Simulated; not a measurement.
**Unnamed-code run on a (100) slab of Cd (hypothetical simple cubic parent, not the hcp metal; 3 atoms in the cell): self-consistent single point**

Method of the run: PBE (plane waves, PAW; the unnamed code).

The input file:

Unnamed-code input:
```yaml
crystal:
  lattice:
    - [2.89269800, 0.00000000, 0.00000000]
    - [0.00000000, 2.89269800, 0.00000000]
    - [0.00000000, 0.00000000, 15.78540000]
  atoms:
    - { symbol: Cd, position_ang: [0.00000000, 0.00000000, 4.99999388] }
    - { symbol: Cd, position_ang: [0.00000000, 0.00000000, 7.89270000] }
    - { symbol: Cd, position_ang: [0.00000000, 0.00000000, 10.78540612] }
basis:
  ecutwfc: 30.9 Ry
kpoints:
  mp_grid: { grid: [8, 8, 1] }
hamiltonian:
  xc: pbe
  pseudopotentials: { kind: paw }
scf:
  occupations: { method: fermi_dirac, width: 0.0073 Ry }
output:
  forces: true
  eigenvalues: true
  stress: true
```

Output (repeated stretches shortened):

```
WARN dft: RAYON_NUM_THREADS=1 ignored (pool sized by the plan → 1); use --threads N
Pseudopotentials: kind: paw
Pseudopotential: Cd, paw, valence charge 20
Crystal: 3 atoms, lattice volume = 132.088 Å³
Basis set: ecut = 420.4159175005146 eV, 2561 PW (Γ), exchange–correlation on 40×40×216 points (8 copies of the dense FFT grid, shifted against one another)
Bands: 36, of which v1, the nominal top of the filled ones, is band 30 counted from 1 (29 counted from 0)
Symmetry: 16 space group operations
Space group: P4/mmm (ITA 123), of the structure as read, at distance tolerance 5.1e-5 Å
k-points: 15 of 64
Initial density: superposition of atomic densities (neutral atoms: chi_scale 0, normalization atom), corrected by the library's trained network
Initial wavefunctions: pseudopotential atomic-orbital guess
Eigensolver: davidson
Functional: x = pbe(κ = 0.804, μ = 0.2195149727645171), c = pbe(β = 0.06672455060314922)
SCF iter   1: F=—  HF=-24762.746242 eV  |F-HF|=—  |Δ(HF+E_count)|=         —  Δρ=1.71e-3  dr2=3.72e-2  ethr=1.77e-3  ⟨swp⟩=6.7  Hψ=2107  notcnv=0
all-band conjugate gradients solve this SCF's bands
preconditioner: auto → LDOS
SCF iter   2: F=—  HF=-24762.744120 eV  |F-HF|=—  |Δ(HF+E_count)|=   2.12e-3  Δρ=1.88e-3  dr2=2.02e-2  ethr=6.20e-5  ⟨swp⟩=2.1  Hψ=981  notcnv=0  defer=2
SCF iter   3: F=—  HF=-24762.741188 eV  |F-HF|=—  |Δ(HF+E_count)|=   2.93e-3  Δρ=5.32e-4  dr2=6.12e-4  ethr=3.37e-5  ⟨swp⟩=2.0  Hψ=781  notcnv=0  defer=2
SCF iter   4: F=—  HF=-24762.741062 eV  |F-HF|=—  |Δ(HF+E_count)|=   1.26e-4  Δρ=7.83e-5  dr2=7.25e-6  ethr=1.02e-6  ⟨swp⟩=2.0  Hψ=816  notcnv=0  defer=2
SCF iter   5: F=—  HF=-24762.741063 eV  |F-HF|=—  |Δ(HF+E_count)|=   7.65e-7  Δρ=4.94e-5  dr2=3.04e-6  ethr=1.21e-8  ⟨swp⟩=2.1  Hψ=925  notcnv=0  defer=1
SCF iter   6: F=-24762.741062 eV  HF=-24762.741062 eV  |F-HF|=8.27e-8  |Δ(HF+E_count)|=   8.17e-7  Δρ=8.57e-6  dr2=4.43e-8  ethr=1.67e-10  ⟨swp⟩=5.9  Hψ=2487  notcnv=0
SCF 1 converged in 6 iterations: F = -24762.741062 eV  dr2 = 4.43e-8
SCF converged after 6 iterations
Free energy (F): -24762.741062 eV
Harris-Foulkes:  -24762.741062 eV  (|F-HF|=8.27e-8)
Internal energy: -24762.718724 eV  (E = F + TS)
E sigma→0 (E₀):  -24762.729893 eV
Entropy (-TS):   -0.022338 eV (-7.446 meV/atom)
Fermi energy:    5.111217 eV
--- Per-component energies (eV) ---
  E_band       = -1738.636760
  E_kinetic    = 1515.456045
  E_local      = -32720.912167  (includes V_loc(G=0)·N_el)
  E_nonlocal   = 95.059034
  E_hartree    = 15826.261366
  E_xc         = -530.834429
  E_vxc        = -665.643759  (∫ρ·V_xc dr)
  E_paw        = -12245.972641  (= ΣΔE_a)
  E_vpaw       = -1615.094826  (= ΣTr[D̂ρ^β])
  E_aug_tail   = 0.000040  (compensation charges beyond the density's cutoff)
  E_ewald      = 3298.224028
  E_smearing   = -0.022338  (= −TS)
  E_closure    = 0.000000  (closes the sum)
  Σ components = -24762.741062   (vs F -24762.741062, Δ=0.00e0)
--- Forces (eV/Å), atoms counted from 1 ---
  atom   1  Cd     0.00000000     0.00000000    -0.26009947
  atom   2  Cd    -0.00000000     0.00000000     0.00000000
  atom   3  Cd     0.00000000     0.00000000     0.26009947
  max |Σ_I F_I| component: 5.52e-30 eV/Å
--- Stress (GPa, compression-positive) ---
        1.303086       0.000000       0.000000
        0.000000       1.303086       0.000000
        0.000000       0.000000       1.836645
  P = ⅓ Tr σ = 1.4809 GPa (14.809 kbar)
  The stress holds the Pulay correction. Without it, at fixed plane waves, as pw.x and ABINIT print it: P = 1.4488 GPa
--- Band table (eV; the first three rows and the last of 15) ---
  k-point 0: bands = ["-97.8132", "-97.6283", "-97.6283", "-58.8675", "-58.8348", "-58.8348", "-58.6894", "-58.6875", "-58.6467", "-58.6467", "-58.6467", "-58.6467", "-4.6646", "-4.5054", "-4.4669", "-4.4542", "-4.1132", "-3.9671", "-3.4549", [...]
  k-point 1: bands = ["-97.8128", "-97.6278", "-97.6278", "-58.8669", "-58.8424", "-58.8342", "-58.6888", "-58.6869", "-58.6543", "-58.6543", "-58.6461", "-58.6461", "-4.5836", "-4.4229", "-4.3763", "-4.3536", "-3.9980", "-3.8308", "-3.6031", [...]
  k-point 2: bands = ["-97.8116", "-97.6267", "-97.6267", "-58.8654", "-58.8606", "-58.8329", "-58.6874", "-58.6855", "-58.6726", "-58.6725", "-58.6448", "-58.6448", "-4.5006", "-4.2553", "-4.2488", "-4.1043", "-3.9174", "-3.6460", "-3.5604", [...]
  k-point 14: bands = ["-97.8068", "-97.6218", "-97.6218", "-58.8820", "-58.8820", "-58.8593", "-58.6940", "-58.6940", "-58.6940", "-58.6940", "-58.6813", "-58.6795", "-4.4135", "-4.2023", "-4.1762", "-4.1062", "-4.1062", "-3.9002", "-3.7279", [...]
```

The run converged in 6 iterations.

The parent crystal was generated by placing Cd on the simple cubic prototype, without a prior relaxation; it is a hypothetical phase, as cadmium is hcp. The slab is cut from that crystal, and its faces are unrelaxed.
